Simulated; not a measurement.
Take AlP in the zinc blende structure (space group F-43m, No. 216; a = 5.507 Å) as the base. Axes: x, y, z lie along the cube axes.

The values are results of PBE (PAW, without spin-orbit coupling), earlier PAW set, not measurements.

Strains are applied to the cell and any free atomic positions relax; under biaxial strain the out-of-plane vector relaxes too; under stress the whole cell relaxes.

One change was made to it. Results:

| quantity | base | after |
|---|---|---|
| band gap | 1.63 eV | 1.14 eV |
| smallest direct gap | 3.09 eV | 3.39 eV |
| valence-band top at Γ (three highest levels, from the VBM) | 0.00, 0.00, 0.00 eV | 0.00, -0.26, -0.26 eV |

Question: Which change produced these results?
A. biaxial strain −0.37 %, plane normal [001], relaxed out of plane
B. biaxial strain +2.16 %, plane normal [001], relaxed out of plane
C. tensor shear ε_yz = −0.69 %
D. uniaxial strain ε_xx = −5.84 %
E. uniaxial stress, 2 GPa tension along z

Answer: D, uniaxial strain ε_xx = −5.84 %. For comparison, the band gap in the other runs: biaxial strain −0.37 %, plane normal [001], relaxed out of plane gives 1.60 eV; tensor shear ε_yz = −0.69 % gives 1.57 eV; biaxial strain +2.16 %, plane normal [001], relaxed out of plane gives 1.41 eV; uniaxial stress, 2 GPa tension along z gives 1.55 eV.

Stability under load was not tested beyond the relaxation.
